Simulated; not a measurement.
**Si/Si0.125Ge0.875 zinc blende (001) superlattice on Si (the alloy is one fixed pattern in a 16-atom cell, repeated, and so ordered)**

A (001) superlattice of 6 double layers of Si and 6 of Si0.125Ge0.875 (both in the zinc blende type), in-plane lattice that of Si; the cell holds Si54Ge42 (the alloy is one fixed pattern in a 16-atom cell, repeated, and so ordered).

Level of theory: PBE (plane waves to 420 eV, PAW). Scalar-relativistic, without spin–orbit coupling; PBE gaps are too small against experiment. Its k-point mesh 4×4×1, Fermi–Dirac width 0.01 eV.

| Quantity | Result |
|---|---|
| period | 34.04 Å |
| in-plane lattice vector | 7.738 Å |
| PBE gap of the superlattice over the mesh and listed points off it | 0.16 eV |

```
CELL_PARAMETERS angstrom
      7.73808     0.00000     0.00000
      0.00000     7.73808     0.00000
      0.00000     0.00000    34.03949
ATOMIC_POSITIONS crystal
  Si 0.00035 0.00073 0.99909
  Si 0.00193 0.49910 0.99884
  Si 0.49965 0.00073 0.99909
  Si 0.49807 0.49910 0.99884
  Si 0.25000 0.99979 0.03914
  Si 0.25000 0.49993 0.03932
  Si 0.75000 0.00106 0.03895
  Si 0.75000 0.49900 0.03838
  Si 0.25000 0.24972 0.07930
  Si 0.25000 0.75003 0.07936
  Si 0.75000 0.25057 0.07921
  Si 0.75000 0.74957 0.07867
  Si 0.99992 0.25012 0.11937
  Si 0.99941 0.74982 0.11921
  Si 0.50008 0.25012 0.11937
  Si 0.50059 0.74982 0.11921
  Si 0.99950 0.99986 0.15942
  Si 0.99984 0.50010 0.15947
  Si 0.50050 0.99986 0.15942
  Si 0.50016 0.50010 0.15947
  Si 0.25000 0.99971 0.19957
  Si 0.25000 0.50028 0.19955
  Si 0.75000 0.00002 0.19965
  Si 0.75000 0.49997 0.19963
  Si 0.25000 0.25028 0.23977
  Si 0.25000 0.74973 0.23980
  Si 0.75000 0.24998 0.23971
  Si 0.75000 0.75003 0.23973
  Si 0.99954 0.25013 0.27992
  Si 0.99987 0.74991 0.27989
  Si 0.50046 0.25013 0.27992
  Si 0.50013 0.74991 0.27989
  Si 0.99993 0.99989 0.31999
  Si 0.99942 0.50018 0.32014
  Si 0.50007 0.99989 0.31999
  Si 0.50058 0.50018 0.32014
  Si 0.25000 0.00029 0.36006
  Si 0.25000 0.49996 0.35999
  Si 0.75000 0.99945 0.36014
  Si 0.75000 0.50041 0.36068
  Si 0.25000 0.25021 0.40022
  Si 0.25000 0.75007 0.40004
  Si 0.75000 0.24895 0.40040
  Si 0.75000 0.75100 0.40097
  Si 0.00034 0.24927 0.44028
  Si 0.00193 0.75090 0.44052
  Si 0.49966 0.24927 0.44028
  Si 0.49807 0.75090 0.44052
  Ge 0.00478 0.00064 0.48255
  Ge 0.00070 0.49957 0.48185
  Ge 0.49522 0.00064 0.48255
  Ge 0.49930 0.49957 0.48185
  Si 0.25000 0.00408 0.52574
  Ge 0.25000 0.49617 0.52587
  Ge 0.75000 0.99984 0.52507
  Ge 0.75000 0.50028 0.52540
  Si 0.25000 0.24597 0.56751
  Ge 0.25000 0.75440 0.56752
  Ge 0.75000 0.24901 0.56865
  Ge 0.75000 0.75103 0.56897
  Ge 0.00554 0.24844 0.61078
  Ge 0.00246 0.75163 0.61194
  Ge 0.49446 0.24844 0.61078
  Ge 0.49754 0.75163 0.61194
  Ge 0.00558 0.00156 0.65566
  Ge 0.00232 0.49856 0.65457
  Ge 0.49442 0.00156 0.65566
  Ge 0.49768 0.49856 0.65457
  Si 0.25000 0.00411 0.69883
  Ge 0.25000 0.49581 0.69889
  Ge 0.75000 0.00085 0.69780
  Ge 0.75000 0.49922 0.69781
  Si 0.25000 0.24589 0.74055
  Ge 0.25000 0.75419 0.74049
  Ge 0.75000 0.24916 0.74158
  Ge 0.75000 0.75077 0.74157
  Ge 0.00559 0.24845 0.78372
  Ge 0.00232 0.75144 0.78481
  Ge 0.49441 0.24845 0.78372
  Ge 0.49768 0.75144 0.78481
  Ge 0.00553 0.00156 0.82859
  Ge 0.00245 0.49837 0.82744
  Ge 0.49447 0.00156 0.82859
  Ge 0.49755 0.49837 0.82744
  Si 0.25000 0.00402 0.87186
  Ge 0.25000 0.49560 0.87186
  Ge 0.75000 0.00099 0.87073
  Ge 0.75000 0.49897 0.87041
  Si 0.25000 0.24592 0.91363
  Ge 0.25000 0.75383 0.91351
  Ge 0.75000 0.25015 0.91431
  Ge 0.75000 0.74973 0.91397
  Ge 0.00479 0.24935 0.95682
  Ge 0.00071 0.75044 0.95752
  Ge 0.49521 0.24935 0.95682
  Ge 0.49929 0.75044 0.95752
```
